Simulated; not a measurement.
A computed series for HfO2: pressure series

Take HfO2 in the fluorite structure (space group Fm-3m, No. 225; a = 5.0981 Å) as the base.

Cell and atoms are relaxed at each pressure.

The values are results of an electronic-structure code, PBE, PAW, cutoff 420 eV, scalar-relativistic without spin-orbit coupling, earlier PAW set, not measurements.

| case | electron mass | band gap | shortest interatomic distance | gap character |
|---|---|---|---|---|
| base | 1.2 mₑ along k, 0.74 mₑ across (at X) | 3.75 eV | 220.8 pm | direct at X |
| pressure −2 GPa | 1.2 mₑ along k, 0.74 mₑ across (at X) | 3.73 eV | 221.4 pm | direct at X |
| pressure −1 GPa | 1.2 mₑ along k, 0.74 mₑ across (at X) | 3.74 eV | 221.1 pm | direct at X |
| pressure 3 GPa | 1.2 mₑ along k, 0.73 mₑ across (at X) | 3.78 eV | 219.9 pm | direct at X |
| pressure 7 GPa | 1.2 mₑ along k, 0.73 mₑ across (at X) | 3.81 eV | 218.8 pm | direct at X |
| pressure 15 GPa | 1.2 mₑ along k, 0.75 mₑ across (at X) | 3.88 eV | 216.8 pm | direct at X |
| pressure 30 GPa | 1.1 mₑ along k, 0.70 mₑ across (at X) | 3.98 eV | 213.6 pm | direct at X |
| pressure 50 GPa | 1.0 mₑ along k, 0.68 mₑ across (at X) | 4.09 eV | 210.1 pm | direct at X |
| pressure 75 GPa | 0.38, 1.6 mₑ (at Γ) | 4.20 eV | 206.5 pm | valence band edge at X, conduction band nearly level at X and Γ |
| pressure 100 GPa | [?] | [?] | [?] | [?] |

Task: Fill in the withheld entries from the trend.

Result: 
- pressure 100 GPa, electron mass: 0.35, 1.5 mₑ (at Γ)
- pressure 100 GPa, band gap: 4.25 eV
- pressure 100 GPa, shortest interatomic distance: 203.5 pm
- pressure 100 GPa, gap character: indirect, X → Γ

Spin-orbit coupling, missing from the scalar runs, can matter with Hf. Load acts through the strain it causes; cell and atoms are relaxed under it. Effective masses come from finite differences of ±0.01 Å⁻¹. Along k means along the line from Γ to the band edge. No phonon test of stability was made. No other phases were tried under pressure. This is not the structure that HfO2 has at room temperature and ambient pressure.
